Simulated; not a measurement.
A structure of PtSe2 on WS2 (WS2 trigonal-prismatic (1H); PtSe2 octahedral (1T); layers strained to one cell) off equilibrium:

```yaml
crystal:
  lattice:
    - [11.39123, 0.00000, 0.00000]
    - [-5.69561, 9.86509, 0.00000]
    - [0.00000, 0.00000, 26.96000]
  atoms:
    - { symbol: S, position: [0.17949, 0.05128, 0.33383] }
    - { symbol: S, position: [0.25641, 0.35897, 0.33383] }
    - { symbol: S, position: [0.33333, 0.66667, 0.33383] }
    - { symbol: S, position: [0.41026, 0.97436, 0.33383] }
    - { symbol: S, position: [0.48718, 0.28205, 0.33383] }
    - { symbol: S, position: [0.56410, 0.58974, 0.33383] }
    - { symbol: S, position: [0.64103, 0.89744, 0.33383] }
    - { symbol: S, position: [0.71795, 0.20513, 0.33383] }
    - { symbol: S, position: [0.79487, 0.51282, 0.33383] }
    - { symbol: S, position: [0.87179, 0.82051, 0.33383] }
    - { symbol: S, position: [0.94872, 0.12821, 0.33383] }
    - { symbol: S, position: [0.02564, 0.43590, 0.33383] }
    - { symbol: S, position: [0.10256, 0.74359, 0.33383] }
    - { symbol: W, position: [0.12820, 0.17949, 0.39206] }
    - { symbol: W, position: [0.20513, 0.48718, 0.39206] }
    - { symbol: W, position: [0.28205, 0.79487, 0.39206] }
    - { symbol: W, position: [0.35897, 0.10256, 0.39206] }
    - { symbol: W, position: [0.43590, 0.41026, 0.39206] }
    - { symbol: W, position: [0.51282, 0.71795, 0.39206] }
    - { symbol: W, position: [0.58974, 0.02564, 0.39206] }
    - { symbol: W, position: [0.66667, 0.33333, 0.39206] }
    - { symbol: W, position: [0.74359, 0.64103, 0.39206] }
    - { symbol: W, position: [0.82051, 0.94872, 0.39206] }
    - { symbol: W, position: [0.89744, 0.25641, 0.39206] }
    - { symbol: W, position: [0.97436, 0.56410, 0.39206] }
    - { symbol: W, position: [0.05128, 0.87179, 0.39206] }
    - { symbol: S, position: [0.17949, 0.05128, 0.45030] }
    - { symbol: S, position: [0.25641, 0.35897, 0.45030] }
    - { symbol: S, position: [0.33333, 0.66667, 0.45030] }
    - { symbol: S, position: [0.41026, 0.97436, 0.45030] }
    - { symbol: S, position: [0.48718, 0.28205, 0.45030] }
    - { symbol: S, position: [0.56410, 0.58974, 0.45030] }
    - { symbol: S, position: [0.64103, 0.89744, 0.45030] }
    - { symbol: S, position: [0.71795, 0.20513, 0.45030] }
    - { symbol: S, position: [0.79487, 0.51282, 0.45030] }
    - { symbol: S, position: [0.87179, 0.82051, 0.45030] }
    - { symbol: S, position: [0.94872, 0.12821, 0.45030] }
    - { symbol: S, position: [0.02564, 0.43590, 0.45030] }
    - { symbol: S, position: [0.10256, 0.74359, 0.45030] }
    - { symbol: Se, position: [0.88889, 0.11111, 0.56899] }
    - { symbol: Se, position: [0.88889, 0.44444, 0.56899] }
    - { symbol: Se, position: [0.88889, 0.77778, 0.56899] }
    - { symbol: Se, position: [0.22222, 0.11111, 0.56899] }
    - { symbol: Se, position: [0.22222, 0.44444, 0.56899] }
    - { symbol: Se, position: [0.22222, 0.77778, 0.56899] }
    - { symbol: Se, position: [0.55556, 0.11111, 0.56899] }
    - { symbol: Se, position: [0.55556, 0.44444, 0.56899] }
    - { symbol: Se, position: [0.55556, 0.77778, 0.56899] }
    - { symbol: Pt, position: [0.11111, 0.22222, 0.61758] }
    - { symbol: Pt, position: [0.11111, 0.55556, 0.61758] }
    - { symbol: Pt, position: [0.11111, 0.88889, 0.61758] }
    - { symbol: Pt, position: [0.44444, 0.22222, 0.61758] }
    - { symbol: Pt, position: [0.44444, 0.55556, 0.61758] }
    - { symbol: Pt, position: [0.44444, 0.88889, 0.61758] }
    - { symbol: Pt, position: [0.77778, 0.22222, 0.61758] }
    - { symbol: Pt, position: [0.77778, 0.55556, 0.61758] }
    - { symbol: Pt, position: [0.77778, 0.88889, 0.61758] }
    - { symbol: Se, position: [0.00000, 0.00000, 0.66617] }
    - { symbol: Se, position: [0.00000, 0.33333, 0.66617] }
    - { symbol: Se, position: [0.00000, 0.66667, 0.66617] }
    - { symbol: Se, position: [0.33333, 0.00000, 0.66617] }
    - { symbol: Se, position: [0.33333, 0.33333, 0.66617] }
    - { symbol: Se, position: [0.33333, 0.66667, 0.66617] }
    - { symbol: Se, position: [0.66667, 0.00000, 0.66617] }
    - { symbol: Se, position: [0.66667, 0.33333, 0.66617] }
    - { symbol: Se, position: [0.66667, 0.66667, 0.66617] }
```

All values below come from PBE+D3(BJ) (plane waves to 420 eV, PAW). Spin–orbit coupling is left out. Its k-point mesh 3×3×1, Fermi–Dirac width 0.01 eV. A dipole correction is on.

Problem. What forces act on the atoms (eV/Å, in the order given)?

Solution. 
```json
[
 {"atom": "S1", "Fx": "-0.002", "Fy": "0.000", "Fz": "-0.127"},
 {"atom": "S2", "Fx": "-0.001", "Fy": "-0.003", "Fz": "-0.118"},
 {"atom": "S3", "Fx": "0.000", "Fy": "0.000", "Fz": "-0.112"},
 {"atom": "S4", "Fx": "-0.001", "Fy": "0.002", "Fz": "-0.116"},
 {"atom": "S5", "Fx": "0.000", "Fy": "-0.001", "Fz": "-0.118"},
 {"atom": "S6", "Fx": "0.002", "Fy": "0.000", "Fz": "-0.116"},
 {"atom": "S7", "Fx": "0.003", "Fy": "0.001", "Fz": "-0.118"},
 {"atom": "S8", "Fx": "0.001", "Fy": "0.001", "Fz": "-0.118"},
 {"atom": "S9", "Fx": "-0.001", "Fy": "0.001", "Fz": "-0.118"},
 {"atom": "S10", "Fx": "0.001", "Fy": "0.002", "Fz": "-0.127"},
 {"atom": "S11", "Fx": "0.001", "Fy": "-0.001", "Fz": "-0.127"},
 {"atom": "S12", "Fx": "-0.001", "Fy": "-0.002", "Fz": "-0.116"},
 {"atom": "S13", "Fx": "-0.003", "Fy": "0.003", "Fz": "-0.118"},
 {"atom": "W14", "Fx": "0.013", "Fy": "-0.011", "Fz": "-0.005"},
 {"atom": "W15", "Fx": "0.012", "Fy": "-0.008", "Fz": "0.037"},
 {"atom": "W16", "Fx": "-0.013", "Fy": "-0.007", "Fz": "0.037"},
 {"atom": "W17", "Fx": "-0.008", "Fy": "-0.017", "Fz": "0.035"},
 {"atom": "W18", "Fx": "0.005", "Fy": "-0.003", "Fz": "0.044"},
 {"atom": "W19", "Fx": "0.001", "Fy": "0.015", "Fz": "0.037"},
 {"atom": "W20", "Fx": "0.000", "Fy": "0.006", "Fz": "0.044"},
 {"atom": "W21", "Fx": "0.000", "Fy": "0.000", "Fz": "0.063"},
 {"atom": "W22", "Fx": "-0.010", "Fy": "0.016", "Fz": "0.035"},
 {"atom": "W23", "Fx": "0.003", "Fy": "0.017", "Fz": "-0.005"},
 {"atom": "W24", "Fx": "0.019", "Fy": "0.001", "Fz": "0.035"},
 {"atom": "W25", "Fx": "-0.005", "Fy": "-0.003", "Fz": "0.044"},
 {"atom": "W26", "Fx": "-0.016", "Fy": "-0.005", "Fz": "-0.005"},
 {"atom": "S27", "Fx": "-0.019", "Fy": "-0.087", "Fz": "-0.088"},
 {"atom": "S28", "Fx": "0.057", "Fy": "-0.041", "Fz": "0.091"},
 {"atom": "S29", "Fx": "0.000", "Fy": "0.000", "Fz": "0.214"},
 {"atom": "S30", "Fx": "-0.025", "Fy": "-0.036", "Fz": "0.161"},
 {"atom": "S31", "Fx": "0.002", "Fy": "-0.038", "Fz": "0.163"},
 {"atom": "S32", "Fx": "-0.019", "Fy": "0.039", "Fz": "0.161"},
 {"atom": "S33", "Fx": "0.007", "Fy": "0.070", "Fz": "0.091"},
 {"atom": "S34", "Fx": "0.031", "Fy": "0.021", "Fz": "0.163"},
 {"atom": "S35", "Fx": "-0.034", "Fy": "0.017", "Fz": "0.163"},
 {"atom": "S36", "Fx": "-0.066", "Fy": "0.060", "Fz": "-0.088"},
 {"atom": "S37", "Fx": "0.085", "Fy": "0.027", "Fz": "-0.088"},
 {"atom": "S38", "Fx": "0.043", "Fy": "-0.003", "Fz": "0.161"},
 {"atom": "S39", "Fx": "-0.064", "Fy": "-0.029", "Fz": "0.091"},
 {"atom": "Se40", "Fx": "-0.106", "Fy": "-0.017", "Fz": "0.536"},
 {"atom": "Se41", "Fx": "-0.016", "Fy": "-0.004", "Fz": "0.381"},
 {"atom": "Se42", "Fx": "0.068", "Fy": "-0.083", "Fz": "0.536"},
 {"atom": "Se43", "Fx": "0.038", "Fy": "0.101", "Fz": "0.536"},
 {"atom": "Se44", "Fx": "-0.067", "Fy": "0.060", "Fz": "0.412"},
 {"atom": "Se45", "Fx": "0.086", "Fy": "0.028", "Fz": "0.412"},
 {"atom": "Se46", "Fx": "0.004", "Fy": "0.016", "Fz": "0.381"},
 {"atom": "Se47", "Fx": "0.011", "Fy": "-0.012", "Fz": "0.381"},
 {"atom": "Se48", "Fx": "-0.019", "Fy": "-0.088", "Fz": "0.412"},
 {"atom": "Pt49", "Fx": "0.020", "Fy": "0.008", "Fz": "-0.078"},
 {"atom": "Pt50", "Fx": "0.026", "Fy": "-0.020", "Fz": "-0.078"},
 {"atom": "Pt51", "Fx": "-0.003", "Fy": "-0.021", "Fz": "-0.078"},
 {"atom": "Pt52", "Fx": "-0.012", "Fy": "0.007", "Fz": "-0.057"},
 {"atom": "Pt53", "Fx": "0.004", "Fy": "0.032", "Fz": "-0.078"},
 {"atom": "Pt54", "Fx": "-0.030", "Fy": "-0.012", "Fz": "-0.078"},
 {"atom": "Pt55", "Fx": "0.000", "Fy": "-0.014", "Fz": "-0.057"},
 {"atom": "Pt56", "Fx": "0.012", "Fy": "0.007", "Fz": "-0.057"},
 {"atom": "Pt57", "Fx": "-0.017", "Fy": "0.013", "Fz": "-0.078"},
 {"atom": "Se58", "Fx": "0.000", "Fy": "0.000", "Fz": "-0.381"},
 {"atom": "Se59", "Fx": "-0.004", "Fy": "0.014", "Fz": "-0.377"},
 {"atom": "Se60", "Fx": "-0.023", "Fy": "0.015", "Fz": "-0.377"},
 {"atom": "Se61", "Fx": "0.014", "Fy": "-0.003", "Fz": "-0.377"},
 {"atom": "Se62", "Fx": "-0.002", "Fy": "-0.027", "Fz": "-0.377"},
 {"atom": "Se63", "Fx": "0.000", "Fy": "0.000", "Fz": "-0.384"},
 {"atom": "Se64", "Fx": "0.024", "Fy": "0.012", "Fz": "-0.377"},
 {"atom": "Se65", "Fx": "0.000", "Fy": "0.000", "Fz": "-0.363"},
 {"atom": "Se66", "Fx": "-0.010", "Fy": "-0.011", "Fz": "-0.377"}
]
```
